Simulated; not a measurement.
## Response to strain in RbVN2

Start from RbVN₂ (space group I-42d, No. 122; a = 5.7385 Å, c = 8.1732 Å; a cell from a computed database, its experimental status unchecked). Axes: x, y, z lie along a, b, c of the conventional cell.

Strains are applied to the cell and any free atomic positions relax; under biaxial strain the out-of-plane vector relaxes too; under stress the whole cell relaxes.

All numbers come from PBEsol (plane waves to 420 eV, PAW, spin-orbit coupling left out).

Notes on the quantities. pressure: mean of the normal stresses, compression positive.

```tsv
case	band gap	smallest direct gap	pressure	volume per atom
base	0.67 eV	0.79 eV	0.00 GPa	16.82 Å³
biaxial strain −3.12 %, plane normal [001], relaxed out of plane	0.64 eV	0.79 eV	2.31 GPa	16.30 Å³
biaxial strain −2.02 %, plane normal [001], relaxed out of plane	0.66 eV	0.80 eV	1.44 GPa	16.48 Å³
biaxial strain −1.23 %, plane normal [001], relaxed out of plane	0.66 eV	0.79 eV	0.85 GPa	16.61 Å³
biaxial strain −1.11 %, plane normal [001], relaxed out of plane	0.67 eV	0.79 eV	0.77 GPa	16.63 Å³
biaxial strain +1.83 %, plane normal [001], relaxed out of plane	0.64 eV	0.76 eV	-1.07 GPa	17.18 Å³
uniaxial strain ε_xx = −5.41 %	0.67 eV	0.82 eV	4.03 GPa	15.91 Å³
uniaxial stress, 1 GPa compression along x	0.66 eV	0.78 eV	–	16.74 Å³
tensor shear ε_xy = +2.67 %	0.62 eV	0.74 eV	0.14 GPa	16.81 Å³
```

Beyond what the load breaks, stability against distortions was not tested. Starting moments died away, wholly or in part, for the base; another magnetic solution may exist. The final runs are not spin-polarised.

The program is a quantum-chemistry and plane-wave code.
